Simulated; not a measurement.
InSb (zinc blende), cell In32Sb32, started from the crystal [in the run: it stayed crystalline; mean temperature 395 K (target 400 K)]; MD at a mean temperature of 395 K and a mean pressure of 0.0 GPa, 3.4 ps sampled (in preparation the cell's shape was held), k-points: Γ only, no spin polarisation or spin-orbit coupling.

Prepared at the same level. On the run's last frame a denser k-mesh moved the forces by 0.048 eV/Å rms, the static pressure by -0.60 GPa and the free energy by -61 meV/atom, which is about how far such values are converged. Warnings of the run: stress scf threshold loose, symmetry auto disabled.

### Question
What In-Sb-In angle; first peak of g(In-Sb) does PBE give?

### Answer

- In-Sb-In angle: mean 109°, spread 6°, most frequent near 110°
- first peak of g(In-Sb): 2.90 Å, height 12.2
